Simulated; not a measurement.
Base system: KF in the rock salt structure (space group Fm-3m, No. 225; a = 5.4207 Å). Axes: x, y, z lie along the cube axes.

Level of theory: PBE, PAW, cutoff 420 eV, spin-orbit coupling left out.

Before the change:

- Valence-band top at Γ = 0.00, 0.00, 0.00 eV
- Pressure = 0.00 GPa
- Band gap = 5.96 eV

One thing is altered: uniaxial strain ε_zz = +2.50 %, all other strain components held at zero; the atoms relax in the strained cell.

Predict the new valence-band top at Γ, energy relative to the base, pressure and band gap.

The valence-band top at Γ (three highest levels, from the VBM) becomes 0.00, 0.00, -0.03 eV (base: 0.00, 0.00, 0.00 eV); the energy grows by 2.0 meV/atom; the pressure (mean of the normal stresses, compression positive) goes from zero to -0.63 GPa; the band gap drops by 0.13 eV (5.96 eV → 5.83 eV).

Whether these cells are dynamically stable was not tested.
